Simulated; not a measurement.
Cell and atoms of amorphous Si₄₀O₂₀:

```yaml
crystal:
  lattice:
    - [10.43531, -0.38368, -0.10092]
    - [-0.38368, 10.10672, -0.24089]
    - [-0.10092, -0.24089, 9.96623]
  atoms:
    - { symbol: Si, position: [0.84460, 0.85798, 0.56332] }
    - { symbol: Si, position: [0.63101, 0.77218, 0.22776] }
    - { symbol: Si, position: [0.04531, 0.90073, 0.22331] }
    - { symbol: Si, position: [0.58801, 0.97371, 0.09930] }
    - { symbol: Si, position: [0.33713, 0.02823, 0.58492] }
    - { symbol: Si, position: [0.66189, 0.12110, 0.78779] }
    - { symbol: Si, position: [0.79277, 0.72963, 0.89691] }
    - { symbol: Si, position: [0.05081, 0.51888, 0.58656] }
    - { symbol: Si, position: [0.75425, 0.96579, 0.94626] }
    - { symbol: Si, position: [0.18187, 0.70260, 0.54746] }
    - { symbol: Si, position: [0.66145, 0.33083, 0.30502] }
    - { symbol: Si, position: [0.77892, 0.64398, 0.66476] }
    - { symbol: Si, position: [0.57510, 0.29831, 0.90980] }
    - { symbol: Si, position: [0.03233, 0.83434, 0.44371] }
    - { symbol: Si, position: [0.00873, 0.66636, 0.93716] }
    - { symbol: Si, position: [0.44158, 0.72953, 0.08681] }
    - { symbol: Si, position: [0.47047, 0.86314, 0.51591] }
    - { symbol: Si, position: [0.26763, 0.68074, 0.22947] }
    - { symbol: Si, position: [0.92074, 0.30967, 0.41766] }
    - { symbol: Si, position: [0.01537, 0.67028, 0.17157] }
    - { symbol: Si, position: [0.95610, 0.01799, 0.05031] }
    - { symbol: Si, position: [0.31138, 0.27489, 0.09726] }
    - { symbol: Si, position: [0.15013, 0.85938, 0.87107] }
    - { symbol: Si, position: [0.66914, 0.91039, 0.42294] }
    - { symbol: Si, position: [0.36919, 0.17333, 0.89326] }
    - { symbol: Si, position: [0.36789, 0.91472, 0.98616] }
    - { symbol: Si, position: [0.71908, 0.39525, 0.07755] }
    - { symbol: Si, position: [0.27089, 0.92207, 0.21061] }
    - { symbol: Si, position: [0.38944, 0.09915, 0.32834] }
    - { symbol: Si, position: [0.15446, 0.90945, 0.64693] }
    - { symbol: Si, position: [0.44703, 0.47848, 0.93698] }
    - { symbol: Si, position: [0.46520, 0.99196, 0.76764] }
    - { symbol: Si, position: [0.50829, 0.50095, 0.51446] }
    - { symbol: Si, position: [0.85789, 0.15198, 0.68452] }
    - { symbol: Si, position: [0.92232, 0.35713, 0.95070] }
    - { symbol: Si, position: [0.77174, 0.63117, 0.11041] }
    - { symbol: Si, position: [0.37277, 0.65973, 0.44152] }
    - { symbol: Si, position: [0.01037, 0.23772, 0.12074] }
    - { symbol: Si, position: [0.29036, 0.39214, 0.70923] }
    - { symbol: Si, position: [0.61152, 0.09541, 0.30832] }
    - { symbol: O, position: [0.88613, 0.99099, 0.67044] }
    - { symbol: O, position: [0.16310, 0.28352, 0.14011] }
    - { symbol: O, position: [0.94696, 0.23681, 0.27268] }
    - { symbol: O, position: [0.28435, 0.24309, 0.77049] }
    - { symbol: O, position: [0.64080, 0.56638, 0.60009] }
    - { symbol: O, position: [0.99069, 0.49900, 0.89856] }
    - { symbol: O, position: [0.33197, 0.50422, 0.82889] }
    - { symbol: O, position: [0.06141, 0.97634, 0.93538] }
    - { symbol: O, position: [0.38420, 0.22551, 0.22893] }
    - { symbol: O, position: [0.55037, 0.41520, 0.38018] }
    - { symbol: O, position: [0.78337, 0.37350, 0.40816] }
    - { symbol: O, position: [0.37534, 0.42677, 0.07469] }
    - { symbol: O, position: [0.90378, 0.54938, 0.63965] }
    - { symbol: O, position: [0.02878, 0.43179, 0.44322] }
    - { symbol: O, position: [0.92089, 0.25057, 0.81315] }
    - { symbol: O, position: [0.40983, 0.40473, 0.60287] }
    - { symbol: O, position: [0.91275, 0.21046, 0.54333] }
    - { symbol: O, position: [0.14414, 0.41919, 0.66517] }
    - { symbol: O, position: [0.51151, 0.62713, 0.97892] }
    - { symbol: O, position: [0.32824, 0.14743, 0.47632] }
```

Methods: PBE, scalar-relativistic without spin-orbit coupling; r2SCAN, scalar-relativistic without spin-orbit coupling. Neutral PBE cell, which sets pressure and energy (the geometry was relaxed on the zone centre alone): sampling: a 2×2×2 Γ-centred mesh; Fermi-Dirac width 0.02 eV; no spin polarisation. The usual formal charges leave 120 electrons over, so the level spacing at the Fermi energy parts defect or band states and needn't be the band gap.

The cell was made by melting and quenching with the CHGNet potential and then relaxed with DFT. O atoms were pushed apart under 1.9 Å during the dynamics, to hinder bonds among them. The hot cell started wider than the set density and was brought back towards it in steps. It is the lowest in DFT energy of 2 quenches. It is a model cell: composition and starting density were chosen by hand, and all elements were melted together. No dispersion term was used. Its density started from a set value of 2.20 and ended at 2.29 g/cm³. The simulated quench (nominally 150 K/ps over its main leg) is rapid and tends to freeze in more defects than a deposited or slowly cooled glass has. A cell of this size samples the disorder only roughly. Volume and shape were free in the relaxation.

Problem. Give the pressure, the energy against reference phases and the spacing of the highest filled and lowest empty levels.

Solution. 
| Property | Value |
|---|---|
| Pressure on a 2×2×2 Γ-centred mesh | 0.06 GPa |
| Largest force and stress component on that mesh (the relaxation ran on the zone centre alone) | 0.36 eV/Å and 0.2 GPa |
| Energy relative to alpha cristobalite + silicon (lowest mix at this level among the phases computed, not always the ambient ones) | 0.388 eV/atom |
| Level spacing at the Fermi energy on a 2×2×2 Γ-centred mesh (PBE) | 0.09 eV |
| Level spacing at the Fermi energy at the zone centre (PBE) | 0.73 eV |
| Level spacing at the Fermi energy at the zone centre (r2SCAN) | 0.80 eV |
| Distance between the nearest levels spread over more than a fifth of the atoms or a third of the atoms of their main element (six at least) (PBE, zone centre) | 0.73 eV |

Problem. At PBE and the zone centre, how localised are the states just below and above the Fermi level (participation number: the atoms over which a state spreads)?

Solution. The highest filled state is spread over 24.1 atoms' worth, largest on Si4, with weights by element (charge in smoothed Voronoi cells) Si 0.93, O 0.07. The lowest empty state is spread over 15.0 atoms' worth, largest on Si17, with weights by element (charge in smoothed Voronoi cells) Si 0.92, O 0.08.

The spacing of 0.09 eV on the 2×2×2 mesh is small beside the bands' dispersion (the zone centre alone gives 0.73 eV), so it is a value of this cell and mesh.

Neighbours within Si-Si 2.60 Å, Si-O 1.92 Å, O-O 1.58 Å count as bonded. Two cations that share two anions don't count as bonded, nor two that share one unless they lie closer than Si-Si 2.38 Å.

A PBE run started with 1 μB on atoms that lack a bond or may hold spare charge lost its moments; other starts weren't tried.
